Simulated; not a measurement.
Start of a relaxation of hcp Ti (0 0 1) on Si0.875Ge0.125, ordered (1 1 1), C on 2 of 4 substrate sites at each interface (film strained to the substrate, started from cuts of the bulks and a machine-learned relaxation), prepared with a machine-learned potential:

```xyz
68
Lattice="7.7787 0.0000 0.0509 -3.8893 6.7365 -0.1133 -3.3756 2.4072 22.9121" Properties=species:S:1:pos:R:3 pbc="T T T"
C     -0.3229     1.5965     0.1087
C      2.0090     5.3696    -0.5153
Si    -0.0245     1.7384     2.0944
Si     2.1139     4.7990     2.5142
Si     3.0281     2.2162    -0.6559
Si    -1.4454     4.8445    -0.2797
Si     3.8884     1.4502     1.4002
Si    -1.8864     5.0739     2.0596
Ge     4.1222     3.5300     2.9800
Si    -1.8642     7.3583     2.7969
Si     3.9858     3.8154     5.4660
Si    -1.8866     7.2804     5.2358
Si    -0.0072     3.9073     2.9654
Si     2.5688     6.9713     3.3797
Si     0.0556     3.8277     5.3898
Si     2.0675     7.2325     5.5802
Ge     0.0323     6.1031     6.1730
Si    -1.8581     2.7648     6.2627
Si     0.0675     6.0992     8.5947
Si    -1.8904     2.7979     8.6177
Si    -3.7687     6.0776     6.1907
Si     2.0090     2.7481     6.2221
Si    -3.7927     6.0975     8.5808
Si     2.0192     2.7904     8.6197
Ge     0.0556     1.6511     9.4667
Si     2.0221     5.0369     9.4387
Si     0.0067     1.7060    11.9139
Si     2.0455     5.1401    11.8919
Si     3.9553     1.6324     9.3627
Si    -1.8664     5.0122     9.4370
Si     4.0390     1.4661    11.6782
Si    -1.8473     4.9791    11.8794
Ge     3.9179     3.7405    12.4607
Si    -1.9028     7.2493    12.3878
C      3.9059     3.7198    14.4383
C     -2.0420     7.2512    14.2277
Si     0.1316     3.9530    12.6978
Si     2.0302     7.3251    12.8860
Si     0.2695     3.2448    14.9593
Si     1.4867     5.7014    15.8174
Ti    -2.3406     3.7572    15.7909
Ti     2.6977     3.4897    16.1700
Ti     1.3331     1.0426    16.1520
Ti     3.7519     1.6557    14.1821
Ti    -3.8040     5.8203    14.0946
Ti    -0.7922     5.6454    14.5817
Ti    -5.3031     8.0054    15.3156
Ti    -0.7976     1.5778    18.1513
Ti     0.1719     3.9912    17.2940
Ti    -4.1414     5.8105    17.1523
Ti     4.0168     0.9733    16.9343
Ti     4.8855     3.1143    18.5252
Ti    -1.7159     5.7178    18.1422
Ti     1.1855     6.2673    18.5891
Ti    -2.6066     4.4032    21.0168
Ti     2.6515     4.2618    19.3543
Ti     1.9716     1.7475    18.8804
Ti     3.4979     2.4775    21.4224
Ti    -3.7605     6.6116    20.1174
Ti    -0.8666     6.5999    20.7634
Ti    -5.9106     8.0922    20.5382
Ti    -1.9539     2.8487    23.3494
Ti    -0.0930     3.7089    19.8959
Ti    -3.0999     8.8932    21.8306
Ti    -1.2384     9.2455    23.9014
Ti    -5.4815     4.8806    22.1855
Ti    -2.5329     6.1442    23.2543
Ti     0.4006     6.9092    23.3668
```

Computed with PBE (plane waves to 420 eV, PAW). No spin–orbit coupling; the runs are not spin-polarised. Its k-point mesh 4×4×1, Fermi–Dirac width 0.05 eV.

Held fixed: cell quantities a, b, gamma; free forces relaxed under 0.04 eV/Å.

Q: What does it relax into, and how much energy is released?

A: The energy falls by 3.172 eV, and the end has space group P1.

```xyz
68
Lattice="7.7786 0.0000 0.0542 -3.8900 6.7371 -0.0163 -3.3669 2.7457 23.1033" Properties=species:S:1:pos:R:3 pbc="T T T"
C     -0.2445     1.7184     0.1444
C      2.0887     5.4882    -0.3720
Si     0.0273     1.8054     2.1799
Si     2.1740     5.0212     2.6546
Si     3.0661     2.4176    -0.5705
Si    -1.4185     4.9188    -0.1966
Si     4.0358     1.6031     1.5292
Si    -1.8386     5.2341     2.1938
Ge     4.1526     3.6721     3.0962
Si    -1.7374     7.5337     2.9815
Si     4.0224     3.9002     5.5064
Si    -1.8633     7.3691     5.3524
Si     0.0548     4.0348     3.0701
Si     1.9192     7.3864     3.3217
Si     0.0805     3.8924     5.4357
Si     2.0587     7.3447     5.6171
Ge     0.0514     6.1734     6.2260
Si    -1.8376     2.8369     6.3184
Si     0.0564     6.1653     8.6385
Si    -1.8517     2.8263     8.6570
Si    -3.7566     6.1731     6.1728
Si     2.0392     2.8309     6.2534
Si    -3.7926     6.1465     8.5710
Si     2.0297     2.8456     8.6484
Ge     0.0880     1.6615     9.4703
Si     2.0145     5.0895     9.4306
Si     0.0093     1.6928    11.9001
Si     1.9498     5.1574    11.8202
Si     3.9704     1.6866     9.3831
Si    -1.8734     5.0500     9.4303
Si     4.0740     1.5518    11.7353
Si    -1.7894     5.0554    11.7910
Ge     3.9151     3.9078    12.4613
Si    -1.8619     7.3257    12.5167
C      3.8214     3.8934    14.4590
C     -1.7175     7.1397    14.3640
Si     0.1046     3.9483    12.7030
Si     2.0396     7.2868    12.9824
Si    -0.0361     3.2332    14.9878
Si     1.2991     6.0443    17.2854
Ti    -2.4458     3.6447    15.8214
Ti     2.3717     3.9718    15.9449
Ti     1.3630     1.2982    16.1226
Ti     3.7520     1.7910    14.3478
Ti    -3.4675     5.9591    14.2384
Ti    -0.6671     5.8286    15.5641
Ti    -5.4174     7.7043    15.5169
Ti    -1.0398     1.2814    18.2347
Ti    -0.0579     3.7737    17.5192
Ti    -3.8208     5.8667    17.0205
Ti     3.8200     1.5696    17.3108
Ti     5.0145     3.5362    18.7943
Ti    -1.5498     6.0634    18.4965
Ti     1.0298     6.7939    19.7855
Ti    -2.5680     4.8204    21.2966
Ti     2.5740     4.6252    19.2499
Ti     1.5777     2.0108    19.0093
Ti     3.6071     2.9132    21.5345
Ti    -3.8210     6.8228    20.3946
Ti    -1.1613     7.1058    21.0600
Ti    -5.5066     8.9299    20.8413
Ti    -1.8219     3.2796    23.6030
Ti     0.0671     4.2015    20.1766
Ti    -2.9959     9.3882    22.2423
Ti    -1.0610     9.7247    24.1117
Ti    -5.4121     5.2804    22.3166
Ti    -2.5044     6.6093    23.5301
Ti     0.4637     7.3825    23.6566
```
